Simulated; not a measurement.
# Response to strain in GaP

Consider GaP in the zinc blende structure (space group F-43m, No. 216; a = 5.5060 Å). Axes: x, y, z lie along the cube axes.

Strains are applied to the cell and any free atomic positions relax.

The values are results of PBE, no spin-orbit coupling, not measurements.

Candidates:
(a) uniaxial strain ε_zz = −0.50 %
(b) uniaxial strain ε_zz = −2.50 %
(c) uniaxial strain ε_zz = +0.50 %
(d) uniaxial strain ε_zz = +1.50 %

Base values:

| Quantity | Value |
|---|---|
| Band gap | 1.58 eV |

Problem. Order them by band gap, lowest first.

Solution. (b) uniaxial strain ε_zz = −2.50 % (1.37 eV), (d) uniaxial strain ε_zz = +1.50 % (1.43 eV), (c) uniaxial strain ε_zz = +0.50 % (1.53 eV), (a) uniaxial strain ε_zz = −0.50 % (1.58 eV)

Whether these cells are dynamically stable was not tested.
